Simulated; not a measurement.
Ba under a change: uniaxial stress, 3 GPa compression along x

The reference is Ba in the bcc (W type) structure (space group Im-3m, No. 229; a = 5.024 Å; relaxed with 0.1 eV smearing). Axes: x, y, z lie along the cube axes.

The change: uniaxial stress, 3 GPa compression along x; all other stress components relax to zero.

All numbers come from PBE (PAW, without spin-orbit coupling), earlier PAW set. Settings: 19×19×19 k-points, 0.1 eV Fermi–Dirac smearing.

* **Volume per atom**: 58.19 Å³ (base 63.41 Å³)
* **Space group**: I4/mmm (No. 139) (base Im-3m (No. 229))
* **Energy relative to the base (free energy F)**: +88 meV/atom
* **Band gap**: zero (base zero)
* **Strain response (xx, yy, zz)**: (−18.40, +6.04, +6.04) %

Stability under load was not tested beyond the relaxation. Under uniaxial stress, 3 GPa compression along x the cell changed shape so far that it is another structure.
